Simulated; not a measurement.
What Hg → Cd does to HgSe

The parent structure is HgSe in the zinc blende structure (space group F-43m, No. 216; a = 6.133 Å).

The change: every Hg is replaced by Cd; the structure is relaxed again.

All numbers come from PBEsol, no spin-orbit coupling. Γ-centred 9×9×9 mesh, Fermi–Dirac width 0.05 eV.

The volume per atom shrinks by 0.72 Å³, from 28.84 Å³ to 28.12 Å³ and the density falls by 2.40 g/cm³ to 5.65 g/cm³. The lattice parameter a decreases by 0.0515 Å to 6.082 Å and the space group is still F-43m (No. 216). The shortest interatomic distance shrinks by 0.0223 Å to 2.633 Å and the band gap changes from zero to 0.48 eV. The electron mass is 0.049 mₑ (at Γ) and the hole mass (degenerate bands, along [100]) amounts to 0.050, 0.66, 0.66 mₑ (at Γ).

Final structure:

```yaml
crystal:
  lattice:
    - [0.00000, 3.04089, 3.04089]
    - [3.04089, 0.00000, 3.04089]
    - [3.04089, 3.04089, 0.00000]
  atoms:
    - { symbol: Se, position: [0.25000, 0.25000, 0.25000] }
    - { symbol: Cd, position: [0.00000, 0.00000, 0.00000] }
```

With Hg present, leaving out spin-orbit coupling can change the band edges. Masses are band curvatures over ±0.01 Å⁻¹ around the edge. Stability against distortions was not tested. All final runs are without spin polarisation. HgSe is a zero-gap semimetal in experiment too, whereas PBEsol strongly underestimates the gap of CdSe, and with it the electron and light-hole masses.
